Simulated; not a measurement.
Start from HfO2 in the fluorite structure (space group Fm-3m, No. 225; a = 5.058 Å). Axes: x, y, z lie along the cube axes.

All numbers come from r2SCAN, spin-orbit coupling left out.

Base values:

The band gap is 4.30 eV. The shortest interatomic distance comes out as 2.190 Å.

The change: uniaxial stress, 1 GPa compression along x, with the cell and atoms free to relax against it.

### Question
How does this affect the band gap and shortest interatomic distance?

### Answer
The band gap decreases by 0.01 eV (4.30 eV → 4.29 eV); the shortest interatomic distance hardly moves (2.190 Å against 2.189 Å).

With Hf present, leaving out spin-orbit coupling can change the band edges. Load acts through the strain it causes; cell and atoms are relaxed under it. Stability under load was not tested beyond the relaxation. This is not the structure that HfO2 has at room temperature and ambient pressure.
